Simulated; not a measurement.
Starting structure for S on the 1x1 (110) surface of rutile TiO2 (cut with top plane O), one in a 2x1 cell, started at the site 'over O at depth 1.2 Å'.

Host crystal: rutile TiO2, with a band gap (PBE, scalar-relativistic without spin-orbit coupling).

```
CELL_PARAMETERS angstrom
      5.92763     0.00000     0.00000
      0.00000     6.56689     0.00000
      0.00000     0.00000    31.50000
ATOMIC_POSITIONS crystal
  O  0.00000 0.00000 0.29869
  O  0.50000 0.00000 0.29869
  O  0.25000 0.68846 0.33664
  O  0.75000 0.68846 0.33664
  O  0.25000 0.31154 0.33664
  O  0.75000 0.31154 0.33664
  Ti 0.00000 0.50000 0.34831
  Ti 0.50000 0.50000 0.34831
  Ti 0.25000 0.00000 0.33246
  Ti 0.75000 0.00000 0.33246
  O  0.00000 0.00000 0.38055
  O  0.50000 0.00000 0.38055
  O  0.00000 0.50000 0.40535
  O  0.50000 0.50000 0.40535
  O  0.25000 0.19592 0.44574
  O  0.75000 0.19592 0.44574
  O  0.25000 0.80408 0.44574
  O  0.75000 0.80408 0.44574
  Ti 0.00000 0.00000 0.43812
  Ti 0.50000 0.00000 0.43812
  Ti 0.25000 0.50000 0.45163
  Ti 0.75000 0.50000 0.45163
  O  0.00000 0.50000 0.48751
  O  0.50000 0.50000 0.48751
  O  0.00000 0.00000 0.51249
  O  0.50000 0.00000 0.51249
  O  0.25000 0.69592 0.55426
  O  0.75000 0.69592 0.55426
  O  0.25000 0.30408 0.55426
  O  0.75000 0.30408 0.55426
  Ti 0.00000 0.50000 0.56188
  Ti 0.50000 0.50000 0.56188
  Ti 0.25000 0.00000 0.54837
  Ti 0.75000 0.00000 0.54837
  O  0.00000 0.00000 0.59465
  O  0.50000 0.00000 0.59465
  O  0.00000 0.50000 0.61945
  O  0.50000 0.50000 0.61945
  O  0.25000 0.18846 0.66336
  O  0.75000 0.18846 0.66336
  O  0.25000 0.81154 0.66336
  O  0.75000 0.81154 0.66336
  Ti 0.00000 0.00000 0.65169
  Ti 0.50000 0.00000 0.65169
  Ti 0.25000 0.50000 0.66754
  Ti 0.75000 0.50000 0.66754
  O  0.00000 0.50000 0.70131
  O  0.50000 0.50000 0.70131
  S  0.25000 0.18846 0.72481
```

Method: PBE (plane waves to 420 eV, PAW).

Set-up: 49 atoms, 12.7 Å thick at the start under the adsorbate; mesh 4x3x1; 0.01 eV smearing; dipole correction on; 24 atoms held, the rest relaxed; held to the start's symmetry, so lower structures may exist; spin-polarised, no spin-orbit, no U, no dispersion correction. Held atoms (counted from 1): 1, 2, 3, 4, 5, 6, 7, 8, 9, 10, 11, 12, 13, 14, 15, 16, 17, 18, 19, 20, 21, 22, 23, 24.

Task: Which atoms move most when this structure relaxes, how far, and what energy is gained?

Result: the energy falls by 1.26 eV; the adsorbate paired with a surface O atom. The run ends with a moment of 0.0 μB a cell. At the end it is bonded to O + 2 Ti. In PBE it is, or lies within 0.03 eV of, the lowest of the starts that converged. Moves over a fifth of the largest (Å, atoms counted from 1):

| atom | Δx | Δy | Δz |
|---|---|---|---|
| S49 | 0.00 | -0.63 | -0.33 |
| O41 | 0.00 | -0.12 | -0.33 |
| Ti46 | 0.00 | -0.17 | -0.04 |
| Ti43 | -0.05 | -0.13 | 0.04 |
| Ti44 | 0.05 | -0.13 | 0.04 |
| O42 | 0.00 | -0.10 | -0.10 |

Path of the relaxation:

```tsv
step	E − E_final (eV)	largest force component (eV/Å)
1	1.263	1.858
2	0.627	1.655
4	0.092	0.635
5	0.034	0.367
6	0.021	0.282
7	0.002	0.120
9	0.000	0.042
10	0.000	0.011
```
